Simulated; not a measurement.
**Antifluorite Na₂O**

Computed with Hartree–Fock (PAW).

Settings: plane-wave cutoff 460 eV, 8×8×8 k mesh, Fermi–Dirac smearing 0.01 eV, scalar-relativistic PAW data made under PBE.

Cell (relaxed at this level):

```
CELL_PARAMETERS angstrom
      0.00000     2.74303     2.74303
      2.74303     0.00000     2.74303
      2.74303     2.74303     0.00000
ATOMIC_POSITIONS crystal
  Na 0.25000 0.25000 0.25000
  Na 0.75000 0.75000 0.75000
  O  0.00000 0.00000 0.00000
```

For antifluorite Na₂O, the bulk modulus B0 comes out as 56.6 GPa, the band gap is 11.32 eV (on the SCF k mesh) (direct) and the pressure derivative B′ of the bulk modulus is 4.2.

The result took around 5 core-minutes (rough).
